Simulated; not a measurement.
Consider the following.

```
CELL_PARAMETERS angstrom
     -2.04460     2.04460     3.94902
      2.04460    -2.04460     3.94902
      2.04460     2.04460    -3.94902
ATOMIC_POSITIONS crystal
  Sn 0.00000 0.00000 0.00000
  F  0.76071 0.76071 0.00000
  F  0.23929 0.23929 0.00000
  F  0.50000 0.00000 0.50000
  F  0.00000 0.50000 0.50000
```

Calculation: PBEsol+D3BJ, rigid bands (plane waves, PAW, scalar-relativistic). Geometry: cell and atoms relaxed with PBEsol+d3bj.

**Question.** Predict the hole conductivity mass (n e² τ/σ) at 300 K, by direction if it differs.

**Answer.** 3.1 (x), 3.1 (y), 7.2 (z) mₑ.

**Question.** What conductivity effective mass do dilute electrons have at 300 K?

**Answer.** 0.56 (x), 0.56 (y), 0.70 (z) mₑ.

**Question.** And the band gap?

**Answer.** 3.30 eV at this level; semilocal functionals usually fall short of the measured gap.

Rigid bands, one relaxation time for all states, no polarons. Spin-orbit coupling is left out; where it splits the top of the valence band it changes the hole mass and lowers the gap. Geometry: cell and atoms relaxed with PBEsol+D3(BJ).

Formula and space group known from diffraction (Crystallography Open Database), not checked to be the room-temperature form: SnF4 (I4/mmm).
